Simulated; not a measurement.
Starting structure for a constructed model of the (111) surface of fcc Cu, a pseudomorphic layer of Ir in the host's stacking (bottom of the slab: a bare face, its two planes held).

```
CELL_PARAMETERS angstrom
      2.56680     0.00000     0.00000
     -1.28340     2.22291     0.00000
      0.00000     0.00000    29.00000
ATOMIC_POSITIONS crystal
  Cu 0.33333 0.66667 0.27736
  Cu 0.66667 0.33333 0.34962
  Cu 0.00000 0.00000 0.42189
  Cu 0.33333 0.66667 0.49416
  Cu 0.66667 0.33333 0.56643
  Cu 0.00000 0.00000 0.63870
  Ir 0.33333 0.66667 0.72264
```

Level of theory: PBE (plane waves to 420 eV, PAW).

Model: 7-atom slab, 12.9 Å thick at the start with caps and adatoms (thin: gaps and levels are the slab's own), 17x17x1 mesh, Fermi-Dirac 0.1 eV, dipole correction, 2 atoms held, the rest relaxed; symmetry of the start imposed; no spin, no spin-orbit, no U. Held atoms (counted from 1): 1, 2.

Q: Which atoms move most when this structure relaxes, how far, and what energy is gained?

A: the energy falls by 0.10 eV. In PBE it is, or lies within 0.01 eV a 1x1 cell of, the lowest of the 2 structures of its composition computed so far; subsurface sites and larger cells were not tried. Moves over a fifth of the largest (Å, atoms counted from 1):

| atom | Δx | Δy | Δz |
|---|---|---|---|
| Ir7 | 0.00 | 0.00 | -0.22 |

Path of the relaxation:

```json
[
 {"step": "1", "E − E_final (eV)": "0.102", "largest force component (eV/Å)": "0.786"},
 {"step": "2", "E − E_final (eV)": "0.003", "largest force component (eV/Å)": "0.198"},
 {"step": "3", "E − E_final (eV)": "0.000", "largest force component (eV/Å)": "0.018"},
 {"step": "4", "E − E_final (eV)": "0.000", "largest force component (eV/Å)": "0.019"},
 {"step": "5", "E − E_final (eV)": "0.000", "largest force component (eV/Å)": "0.004"}
]
```
